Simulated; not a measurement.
The parent structure is NbN in the rock salt structure (space group Fm-3m, No. 225; a = 4.422 Å; relaxed with 0.1 eV smearing). Axes: x, y, z lie along the cube axes.

Structures relaxed with DFT with PBE, PAW potentials and a 420 eV plane-wave cutoff, spin-orbit coupling left out.

Base:

Simulated powder pattern, Cu Kα1, λ = 1.54056 Å (kinematic, ideal powder, no thermal factors, no anomalous dispersion; the 14 strongest lines at most, above 2 %, up to 2θ = 90°):

```json
[
 {"2θ (°)": "35.12", "I/Imax (%)": "100", "hkl": "(111)"},
 {"2θ (°)": "40.78", "I/Imax (%)": "86", "hkl": "(200)"},
 {"2θ (°)": "59.03", "I/Imax (%)": "54", "hkl": "(220)"},
 {"2θ (°)": "70.58", "I/Imax (%)": "41", "hkl": "(311)"},
 {"2θ (°)": "74.23", "I/Imax (%)": "18", "hkl": "(222)"},
 {"2θ (°)": "88.34", "I/Imax (%)": "8.8", "hkl": "(400)"}
]
```

After one change:

Simulated powder pattern, Cu Kα1, λ = 1.54056 Å (kinematic, ideal powder, no thermal factors, no anomalous dispersion; the 14 strongest lines at most, above 2 %, up to 2θ = 90°):

```json
[
 {"2θ (°)": "35.02", "I/Imax (%)": "100"},
 {"2θ (°)": "40.54", "I/Imax (%)": "58"},
 {"2θ (°)": "40.88", "I/Imax (%)": "28"},
 {"2θ (°)": "58.68", "I/Imax (%)": "18"},
 {"2θ (°)": "58.93", "I/Imax (%)": "36"},
 {"2θ (°)": "70.20", "I/Imax (%)": "27"},
 {"2θ (°)": "70.66", "I/Imax (%)": "13"},
 {"2θ (°)": "73.98", "I/Imax (%)": "18"},
 {"2θ (°)": "87.73", "I/Imax (%)": "5.9"},
 {"2θ (°)": "88.60", "I/Imax (%)": "2.9"}
]
```

**Question.** Which change produced these results?
A. isotropic strain −0.67 %
B. uniaxial strain ε_xx = +1.98 %
C. biaxial strain +0.55 %, plane normal [001], relaxed out of plane
D. isotropic strain +1.58 %

**Answer.** C, biaxial strain +0.55 %, plane normal [001], relaxed out of plane. Its volume per atom is 10.90 Å³ against 10.81 Å³, and its space group is I4/mmm (No. 139).

Whether these cells are dynamically stable was not tested. The final runs are not spin-polarised.
